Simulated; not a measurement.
A zone-centre phonon calculation of Ge2W (I4/mmm, 3 atoms in the cell) with the program.

Method: LDA (PW92), default PAW files made with PBE (plane waves).

```
CELL_PARAMETERS angstrom
     -1.67060     1.67060     4.10924
      1.67060    -1.67060     4.10924
      1.67060     1.67060    -4.10924
ATOMIC_POSITIONS crystal
  Ge 0.33759 0.33759 0.00000
  Ge 0.66241 0.66241 0.00000
  W  0.00000 0.00000 0.00000
```

Reference input (self-consistent single point, DFT, LDA (PW92), plane waves, default PAW files made with PBE): basis.ecutwfc = 420 eV; kpoints.mp_grid.grid = 14 14 14; hamiltonian.xc = lda; hamiltonian.pseudopotentials = {kind: paw} (the program's default PAW files); scf.occupations.method = gaussian; scf.occupations.width = 0.1 eV. This run's input differs from it in these lines:

```diff
@@ -18,6 +18,5 @@
   occupations: { method: gaussian, width: 0.1 }
-output:
-  forces: true
-  eigenvalues: true
-  stress: true
+  convergence: { dr2_threshold: 1.0e-07 eV }
+phonons:
+  method: dfpt
```

Output, abridged:

```
SCF iter   1: F=—  HF=-18561.328961 eV  |F-HF|=—  |Δ(HF+E_count)|=         —  Δρ=5.87e-3  dr2=8.69e-3  ethr=1.77e-3  ⟨swp⟩=5.2  Hψ=49558  notcnv=0
all-band conjugate gradients solve this SCF's bands
preconditioner: auto → Kerker (q_TF=auto, 2.688 Å⁻¹)
SCF iter   2: F=—  HF=-18561.326727 eV  |F-HF|=—  |Δ(HF+E_count)|=   2.23e-3  Δρ=3.27e-3  dr2=3.08e-3  ethr=2.07e-5  ⟨swp⟩=2.0  Hψ=19182  notcnv=0  defer=2
SCF iter   3: F=—  HF=-18561.326160 eV  |F-HF|=—  |Δ(HF+E_count)|=   5.67e-4  Δρ=1.44e-3  dr2=6.28e-4  ethr=7.34e-6  ⟨swp⟩=2.0  Hψ=17875  notcnv=0  defer=2
SCF iter   4: F=—  HF=-18561.325940 eV  |F-HF|=—  |Δ(HF+E_count)|=   2.21e-4  Δρ=1.99e-4  dr2=1.08e-5  ethr=1.49e-6  ⟨swp⟩=3.0  Hψ=18910  notcnv=0  defer=2
SCF iter   5: F=—  HF=-18561.325936 eV  |F-HF|=—  |Δ(HF+E_count)|=   3.56e-6  Δρ=4.59e-5  dr2=7.94e-7  ethr=2.58e-8  ⟨swp⟩=2.0  Hψ=16997  notcnv=0  defer=2
SCF iter   6: F=-18561.325936 eV  HF=-18561.325936 eV  |F-HF|=3.67e-8  |Δ(HF+E_count)|=   7.19e-8  Δρ=1.14e-5  dr2=7.02e-8  ethr=2.38e-10  ⟨swp⟩=10.9  Hψ=76033  notcnv=0
SCF 1 converged in 6 iterations: F = -18561.325936 eV  dr2 = 7.02e-8
DFPT response loops at Γ: preconditioner auto → Kerker (q_TF=auto, 2.688 Å⁻¹) (partly filled bands, converged f_vac=0.000) …
Free energy (F): -18561.325936 eV
Internal energy: -18561.320818 eV  (E = F + TS)
E sigma→0 (E₀):  -18561.323377 eV
Entropy (-TS):   -0.005118 eV (-1.706 meV/atom)
Fermi energy:    17.110520 eV
--- Phonons (Γ-DFPT): 4 representative perturbations + reference, on 428 of 2744 k-points (Σ response iterations 18) ---
  k mesh reduced under 4 symmetry operations, with k and −k counted as one. Each operation leaves every solved displacement unchanged or reverses it
  ASR residual: 2.479e-3 → 0.000e0 eV/Å²; symmetrization residual: 7.243e-7 eV/Å²
  ASR residual per site (eV/Å²): 2.48e-3 2.48e-3 7.69e-4
  Γ frequencies (cm⁻¹): 0.00 0.00 0.00 151.13 151.13 166.23 180.59 180.59 254.61
  non-analytic LO–TO correction: not included (Born effective charges unavailable; polar crystals: no LO–TO splitting at Γ)
```

The run converged in 6 iterations. 

Summary of the result:
- Free energy E − TS (on the zero of these files): -18561.3259 eV
- Fermi level (on the code's own zero): 17.11 eV
- Zone-centre frequencies (cm⁻¹; negative means imaginary): 0, 0, 0, 151, 151, 166, 181, 181, 255

The starting cell comes from a database of computed structures (which also holds hypothetical and non-ambient phases and stackings), without a prior relaxation at this level. Its lattice was rescaled by up to half a per cent. Spin polarisation is off.

Cost on one core of a shared machine: roughly 5 min.

Keys are those of the program.
